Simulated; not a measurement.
**Na2S, response to strain**

The reference is Na$_{2}$S in the anti-fluorite structure (space group Fm-3m, No. 225; a = 6.501 Å). Axes: x, y, z lie along the cube axes.

Strains are applied to the cell and any free atomic positions relax.

Calculations: PBEsol, PAW, 420 eV (without spin-orbit coupling).

Candidates:
(a) uniaxial strain ε_zz = +2.00 %
(b) uniaxial strain ε_zz = +3.00 %
(c) uniaxial strain ε_zz = −0.50 %
(d) uniaxial strain ε_zz = +2.50 %
(e) uniaxial strain ε_zz = −1.50 %

Notes on the quantities. energy relative to the base: free energy F.

### Question
Order them by energy relative to the base, lowest first.

### Answer
(c) uniaxial strain ε_zz = −0.50 % (+0.1 meV/atom), (e) uniaxial strain ε_zz = −1.50 % (+0.9 meV/atom), (a) uniaxial strain ε_zz = +2.00 % (+1.5 meV/atom), (d) uniaxial strain ε_zz = +2.50 % (+2.4 meV/atom), (b) uniaxial strain ε_zz = +3.00 % (+3.5 meV/atom)

No phonon test of stability was made.
